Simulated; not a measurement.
Most stable of the computed structures of the (221) surface of germanium against the chemical potentials. Δμ(H) counts from half an H2 molecule at 0 K. Candidates: H on 7 of 8 dangling bonds, none on a one-bond Ge at depth 1.0 Å [spin, 0.9 μB a cell]; H on every dangling bond; H on 7 of 8 dangling bonds, none on a one-bond Ge at depth 0.5 Å [spin, 0.9 μB a cell]; H on 7 of 8 dangling bonds, none on a one-bond Ge at depth 1.9 Å [spin, 0.9 μB a cell]; no caps; H on 7 of 8 dangling bonds, none on a one-bond Ge at depth 0.0 Å [spin, 0.9 μB a cell]. Reservoirs: Ge: germanium. These are constructed structures in small cells; real faces may alloy, dewet or reconstruct in larger ones, and not all known structures of the face are among them. Slabs of about 13 Å with all that they carry, Fermi-Dirac smearing of 0.025 eV. Bottom of the slabs: built like the top, H on every dangling bond, free. Relaxed from the named starts with such symmetry as they have, on meshes of like density; energies extrapolated to zero smearing; no spin-orbit coupling, no U. Spin-polarised runs, if any, are marked in brackets, and their order is one that fits the cell; the others ran without spin.

All values below come from PBE (plane waves to 420 eV, PAW).

| Δμ(H) (eV) | lowest structure |
|---|---|
| -2.0 | no caps |
| -1.5 | no caps |
| -1.0 | [?] |
| -0.5 | [?] |
| 0.0 | H on every dangling bond |

### Question
Complete the blanks.

### Answer

- -1.0, lowest structure: no caps
- -0.5, lowest structure: H on every dangling bond
